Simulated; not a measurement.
Step by step: energy of one form of Ti over another

We look at the energy of one form of Ti over another. The value is E(A) − E(B), in meV per atom.

A: Ti (bcc, Im-3m), 1 atom in the cell; spin state with PBE: run without spin. Conventional cell: a = b = c = 3.2596 Å, α = β = γ = 90.00°.

B: Ti (hcp, P6₃/mmc), 2 atoms in the cell; spin state with PBE: run without spin. Conventional cell: a = 2.939 Å, b = 2.939 Å, c = 4.655 Å, α = 90.00°, β = 90.00°, γ = 120.00°.

The program with PAW potentials; structures come from PBE relaxations, nuclei static, no net charge. The program runs with its PAW set soft_1. Other levels take these structures, unless marked own geometry. The lattices are those relaxed with PBE, so at other levels the solids can be strained, which adds to the spread. A dispersion term (D3(BJ), or D4 for r2SCAN) was computed beside these levels and is taken off wherever the name lacks it. No phonons were computed, so the higher form may be unstable once its symmetry is let go.

Total energies of the cells in eV, at zero smearing width. They compare only within one column; the weights balance every element.

```tsv
cell	atoms	weight	r2SCAN	r2SCAN (own geometry)
A: Ti (bcc)	1	+2	-2504.23699	-2504.23717
B: Ti (hcp)	2	−1	-5008.74348	-5008.74399
```

r2SCAN: 2 × (-2504.23699) − (-5008.74348) = 0.270 eV; dividing by 2 atoms gives 135 meV/atom.

r2SCAN (own geometry): 2 × (-2504.23717) − (-5008.74399) = 0.270 eV; dividing by 2 atoms gives 135 meV/atom.

What follows from the r2SCAN value: Against the thermal energy at 300 K, k_BT = 25.9 meV, the difference of 134.8 meV per atom is 5.2 k_BT. To turn the order at 1000 K, where k_BT = 86.2 meV, the higher one would need 1.6 k_B per atom more entropy.
